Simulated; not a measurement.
# Step by step: energy of one form of InGaAs2 over another

Subject: the energy of one form of InGaAs2 over another. The value is E(A) − E(B), in meV per atom.

A: InGaAs2 (P-4m2), 4 atoms in the cell; this is a structure built by hand that this text hasn't matched to a measured one.
```yaml
crystal:
  lattice:
    - [4.21052, 0.00000, 0.00000]
    - [0.00000, 4.21052, 0.00000]
    - [0.00000, 0.00000, 5.99540]
  atoms:
    - { symbol: In, position: [0.00000, 0.00000, 0.00000] }
    - { symbol: As, position: [0.50000, 0.00000, 0.26925] }
    - { symbol: Ga, position: [0.50000, 0.50000, 0.50000] }
    - { symbol: As, position: [0.00000, 0.50000, 0.73075] }
```

B: InGaAs2 (P1), 64 atoms in the cell; this is a zincblende supercell with In and Ga mixed over the cation sites without symmetry, a model of the disordered alloy built on an entry of a structure database. It stands for one arrangement of the cations, and its entropy of mixing isn't counted. Conventional cell: a = 11.9221 Å, b = 11.9404 Å, c = 11.9441 Å, α = γ = 90.02°, β = 90.03°.

The program with PAW potentials; structures come from PBE relaxations, nuclei static, no net charge. The program runs with its default PAW set. Other levels take these structures. The lattices are those relaxed with PBE, so at other levels the solids can be strained, which adds to the spread. Larger cells are relaxed from a start prepared with the learned potential CHGNet, on a coarser mesh till forces fall under 0.03 eV/Å, which some starts already meet. A dispersion term (D3(BJ), or D4 for r2SCAN) was computed beside these levels and is taken off wherever the name lacks it. The PAW files were made for PBE and serve at the other functionals too. Space groups of crystals are read within 0.01 Å. Spin-orbit coupling is left out.

Total energies of the cells in eV, at zero smearing width. They compare only within one column; the weights balance every element.

```
cell                atoms  weight            PBE      r2SCAN+D4
------------------  -----  ------  -------------  -------------
A: InGaAs2 (P-4m2)      4     +16   -19094.24613   -19133.30063
B: InGaAs2 (P1)        64      −1  -305508.30292  -306133.23184
```

PBE: 16 × (-19094.24613) − (-305508.30292) = 0.365 eV; dividing by 64 atoms gives 6 meV/atom.

r2SCAN+D4: 16 × (-19133.30063) − (-306133.23184) = 0.422 eV; dividing by 64 atoms gives 7 meV/atom.

What follows from the PBE value: Against the thermal energy at 300 K, k_BT = 25.9 meV, the difference of 5.7 meV per atom is 0.22 k_BT. To turn the order at 1000 K, where k_BT = 86.2 meV, the higher one would need 0.066 k_B per atom more entropy.
